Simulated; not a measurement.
# What x(Bi) = 0.75, 4 atoms, C2/m does to Rh

Base system: Rh in the fcc (Cu type) structure (space group Fm-3m, No. 225; a = 3.830 Å).

The other end (x = 1) is Bi in the fcc (Cu type) structure (space group Fm-3m, No. 225; a hypothetical phase, not in the database extracts checked): 31.81 Å³/atom, gap zero; this end may not be an ambient phase.

Now apply this change: a fraction x = 0.75 of the Rh sites is given to Bi, ordered in a cell of 4 atoms (starting symmetry C2/m) and fully relaxed.

Computed with Kohn–Sham DFT with the PBE functional, run with PAW and 420 eV plane waves, no spin-orbit coupling, earlier PAW set. k-mesh 14×14×10 (Γ-centred); smearing 0.05 eV (Fermi–Dirac), for the changed cell.

```csv
quantity,base,changed,shift
volume per atom,14.05 Å³,27.38 Å³,+13.33 Å³
density,12.16 g/cm³,11.06 g/cm³,-1.10 g/cm³
shortest interatomic distance,2.708 Å,2.852 Å,+0.144 Å
band gap,zero,zero,–
mixing energy (to 0.01 eV only: unlike meshes or grids) (against an end that may be hypothetical),–,-0.13 eV/atom,–
deviation of the volume from the linear (Vegard-type) interpolation,–,+0.1 %,–
```

Final structure:

```
CELL_PARAMETERS angstrom
      6.85287    -1.72827     0.00000
      6.85287     1.72827     0.00000
     -1.79398     0.00000     4.62408
ATOMIC_POSITIONS crystal
  Bi 0.82244 0.82244 0.82245
  Bi 0.17756 0.17756 0.17755
  Rh 0.50000 0.50000 0.00000
  Bi 0.00000 0.00000 0.50000
```

These are small ordered cells, not random alloys; other orderings at the same x differ. No phonon test of stability was made. All final runs are without spin polarisation. Bi3Rh has a high density of states at the Fermi level and may be magnetic at this level. Under x(Bi) = 0.75, 4 atoms, C2/m the cell changed shape so far that it is another structure.
